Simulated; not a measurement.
# FeS2, element substitutions

The parent structure is FeS₂ (space group Pnnm, No. 58; a = 4.367 Å, b = 5.333 Å, c = 3.344 Å; non-magnetic).

Each row replaces one element on all its sites; cell and atoms are relaxed.

The values are results of PBEsol, PAW, 420 eV (spin-orbit coupling left out), not measurements.

```csv
variant,shortest interatomic distance,space group,density
base,2.192 Å,Pnnm (No. 58),5.11 g/cm³
Fe → Ir,2.338 Å,Pnnm (No. 58),8.74 g/cm³
Fe → Ge,2.356 Å,Pnnm (No. 58),4.03 g/cm³
S → Os,2.603 Å,Immm (No. 71),18.72 g/cm³
```

The magnetic state is the one reached from the starting moments; the real material's order can differ, and small cells can't hold many antiferromagnetic ones. Whether these cells are dynamically stable was not tested. As relaxed here, IrS2, GeS2 and FeOs2 are hypothetical phases, not in the database extracts checked. The base lost its seeded moments and ended non-magnetic; FeOs2 ended ferromagnetic, with about 1.6 µB on Fe. Spin-polarised in the final run: FeOs2; the other runs are not. FeOs2 left the parent's structure type on relaxing (Pnnm to Immm). GeS2 changed shape or symmetry markedly on relaxing and may have left the parent's structure type. IrS2 has a high density of states at the Fermi level and may be magnetic at this level.
